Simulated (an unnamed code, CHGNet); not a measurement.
**Hg (R-3m, No. 166, hexagonal cell of 3 atoms): lattice parameter a by level of theory**

No measured value is used here. The levels relax to two different cell shapes: one with a below 3.7 Å and c of 6.4 to 6.8 Å, the other with a above 4 Å and c of 5.3 to 5.9 Å. The energies of the two shapes are not compared here, so a level's value may belong to a local minimum.

```tsv
level (code)	value (Å)
CHGNet-r²SCAN	4.099
LDA (unnamed code)	3.512
PBE (unnamed code)	[?]
PBE+SOC (unnamed code)	4.224
PBEsol (unnamed code)	3.571
PBEsol+SOC (unnamed code)	3.547
PBE-D3(BJ) (unnamed code)	[?]
PBEsol-D3(BJ) (unnamed code)	3.326
rVV10 (unnamed code)	4.154
r²SCAN+SOC (unnamed code)	4.128
HSE06 (unnamed code)	[?]
PBE0 (unnamed code)	[?]
```

**Question.** Fill in the missing entries. The PBE run ended in the shape with a above 4 Å, and the PBE-D3(BJ), HSE06 and PBE0 runs in the one with a below 3.7 Å.

**Answer.** 
- PBE (unnamed code), value (Å): 4.183
- PBE-D3(BJ) (unnamed code), value (Å): 3.626
- HSE06 (unnamed code), value (Å): 3.676
- PBE0 (unnamed code), value (Å): 3.662

Density-functional levels without +SOC have no spin–orbit coupling. CHGNet-r²SCAN, LDA, PBE, PBE+SOC, PBEsol, PBEsol+SOC, PBE-D3(BJ), PBEsol-D3(BJ), rVV10, r²SCAN+SOC, HSE06, PBE0: the relaxation could not lower the start's symmetry, so the cell can be a saddle point above a distorted one. Cutoffs and k meshes differ between the levels. The unnamed code's density-functional and Hartree–Fock values are scalar-relativistic unless marked +SOC, with PAW data made under PBE.

Machine-learned potentials (CHGNet-r²SCAN) are trained on DFT data: a solid inside that data is no test of them.
